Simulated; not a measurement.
# Effect of biaxial strain −2.00 %, plane normal [001], relaxed out of plane on TlBr

Start from TlBr in the CsCl type structure (space group Pm-3m, No. 221; a = 4.0532 Å). Axes: x, y, z lie along the cube axes.

It is then changed as follows: biaxial strain −2.00 %, plane normal [001], relaxed out of plane (Cartesian); in-plane vectors clamped, the third vector and the atoms free.

All numbers come from Kohn–Sham DFT with the PBE functional, run with PAW and 420 eV plane waves, no spin-orbit coupling. Γ-centred 8×8×8 mesh, Fermi–Dirac width 0.05 eV.

```tsv
quantity	base	changed	shift
volume per atom	33.29 Å³	32.42 Å³	-0.87 Å³
shortest interatomic distance	3.510 Å	3.480 Å	-0.030 Å
energy relative to the base (free energy F)	0 meV/atom	+3.3 meV/atom	+3.3 meV/atom
pressure (mean of the normal stresses, compression positive)	-0.01 GPa	0.55 GPa	+0.56 GPa
band gap	1.99 eV	1.80 eV	-0.198 eV
gap character	–	indirect, Z → X	–
smallest direct gap	1.99 eV	1.89 eV	-0.10 eV
hole mass	0.31 mₑ along k, 0.52 mₑ across (at X)	0.28 mₑ along k, 0.51 mₑ across (at X)	–
valley order (the lowest conduction-band minima on the path, energy above the VBM, named in the base's zone)	X along ⟨100⟩ 1.99 eV; R along ⟨111⟩ 2.35 eV	X along [010] 1.80 eV; X along [001] 2.00 eV; R along [111] 2.13 eV	–
out-of-plane strain	–	+1.39 %	–
ratio −ε⊥/ε∥	–	0.69	–
mean in-plane stress (compression positive)	–	+0.8 GPa	–
```

Final structure (turned so that z lies along the plane normal):

```yaml
crystal:
  lattice:
    - [3.97215, 0.00000, 0.00000]
    - [0.00000, 3.97215, 0.00000]
    - [0.00000, 0.00000, 4.10946]
  atoms:
    - { symbol: Tl, position: [0.00000, 0.00000, 0.00000] }
    - { symbol: Br, position: [0.50000, 0.50000, 0.50000] }
```

With Tl present, leaving out spin-orbit coupling can change the band edges. Masses are band curvatures over ±0.01 Å⁻¹ around the edge. Along k means along the line from Γ to the band edge. Stability against distortions was not tested. Labels are those of the standard path for the cell's own space group.
